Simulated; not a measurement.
```xyz
64
Lattice="1.5759 -8.1723 -5.0266 -1.5703 8.1713 -5.0232 7.8305 2.7183 5.0208" Properties=species:S:1:pos:R:3 pbc="T T T"
Mg     3.1435    -1.8486    -2.5867
Si     1.5403     0.8865    -2.5158
Al     1.5576     0.8967    -7.5406
Al     4.7437     6.4093    -2.4959
Al     4.6903     0.8659    -2.5251
Si     4.7305     0.9214     2.4811
Al     3.1206     3.6045    -2.5069
Al     4.7292    -4.5428    -2.5137
Mg     1.5489     6.3628    -2.5234
Al     1.6090    -4.5377    -2.5183
Al     7.7940     0.9147     2.5098
Al     6.2745     3.6557    -2.5271
Al     6.2528     3.6168     2.5204
Al     6.2781    -1.8162    -2.4880
Al     0.0193     3.6148    -2.5178
Al     7.8263     0.9195    -2.5269
Al     1.5441    -0.9275     0.0192
Al     1.6050    -6.3535    -5.0354
Al     0.0386     1.7868    -5.0457
Al     4.7229    -0.9386    -5.0093
Al     3.1527     1.8145    -0.0443
Al     3.1058     1.8234    -5.0298
Al     3.1401    -3.6850    -5.0229
Si     1.5583     4.5225    -4.9832
Al     1.5494    -0.8935    -5.0391
Al     6.2409     7.2757    -0.0033
Si     6.2641     1.8346    -5.0263
Mg     4.6945     4.5501    -0.0095
Al     6.2322    -3.6123    -0.0059
Al     4.7007    -0.9165     0.0068
Mg     7.8501    -0.9086    -0.0148
Al     6.2745     1.8296    -0.0502
N      3.0958    -1.9400    -0.4306
N      1.5854     0.8567    -0.7126
N      1.6160     0.9253    -5.6479
N      4.7022     6.4771    -0.6331
N      4.6967     0.8982    -0.6326
N      4.7714     1.0187    -5.7100
N      3.0540     3.5481    -0.6553
N      3.0335     3.6482    -5.5738
N      3.1277    -1.8201    -5.4672
N      0.0869     3.6718    -5.5667
N      6.1450     9.1616    -0.5653
N      6.3767     3.5983    -0.6517
N      7.8401    -4.6490    -0.5577
N      6.1591    -1.8736    -0.6029
N      1.6536    -4.6349    -5.6943
N      7.8206     1.0166    -0.6559
N      1.4236    -0.7491    -3.0948
N      0.0670     1.7431    -3.0832
N      0.0136     1.8235    -8.1554
N      3.2368     7.4495    -3.0967
N      3.0405     1.7177    -3.1054
N      4.8146    -6.4295    -3.0882
N      1.5822     4.4024    -3.2387
N      3.1757    -3.8015    -3.1426
N      1.4477    -0.8244    -8.1899
N      7.9010    -0.8744     2.0557
N      6.1723     1.7950     1.9228
N      4.6824     4.5490    -3.1100
N      6.3025    -3.6459    -2.9619
N      4.8219    -0.8413    -3.1502
N      7.8730    -0.9117    -3.1150
N      6.1965     1.8345    -3.2520
```

Computed with PBE (plane waves to 420 eV, PAW). No spin–orbit coupling; PBE gaps are too small against experiment. Its k-point mesh 3×3×3, Fermi–Dirac width 0.01 eV.

Give the composition and order of this alloy cell, and its volume, bond lengths and gap.

A 64-atom cell of (Al,Mg,Si)N started in the wurtzite structure, site fractions Al 0.750, Mg 0.125, Si 0.125, short-range order -0.15 in the first shell of the mixed sites (0 is random, a negative value favours unlike neighbours), space group P1 at the end.
| Item | Value |
|---|---|
| volume per atom | 10.72 Å³ |
| Al–N bonds | 1.909 Å on average, from 1.823 to 2.079 (96) |
| Mg–N bonds | 2.060 Å on average, from 2.025 to 2.159 (16) |
| N–Si bonds | 1.788 Å on average, from 1.736 to 1.862 (16) |
| PBE gap over the mesh and listed points off it | 3.68 eV |
